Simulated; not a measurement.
Consider the following.

End structure of a constructed model of the (111) surface of fcc Rh, a layer of Co in place of the second plane (bottom of the slab: a bare face, its two planes held):

```yaml
crystal:
  lattice:
    - [2.70822, 0.00000, 0.00000]
    - [-1.35411, 2.34539, 0.00000]
    - [0.00000, 0.00000, 27.00000]
  atoms:
    - { symbol: Rh, position: [0.33333, 0.66667, 0.29881] }
    - { symbol: Rh, position: [0.66667, 0.33333, 0.38071] }
    - { symbol: Rh, position: [0.00000, 0.00000, 0.46158] }
    - { symbol: Rh, position: [0.33333, 0.66667, 0.54445] }
    - { symbol: Co, position: [0.66667, 0.33333, 0.62184] }
    - { symbol: Rh, position: [0.00000, 0.00000, 0.69621] }
```

Set-up: 6 atoms, 10.9 Å thick at the start with caps and adatoms (thin: gaps and levels are the slab's own); mesh 16x16x1; 0.1 eV smearing; dipole correction on; 2 atoms held, the rest relaxed; start symmetry kept, larger cells not searched; spin-polarised, ending with about 2.7 μB a cell; orders that need a larger cell were not tried, no spin-orbit, no U. In PBE it is, or lies within 0.01 eV a 1x1 cell of, the lowest of the 2 structures of its composition computed so far; subsurface sites and larger cells were not tried.

Q: Estimate the work function of the top face that the program with PBE returns for this input.

A: 5.03 eV
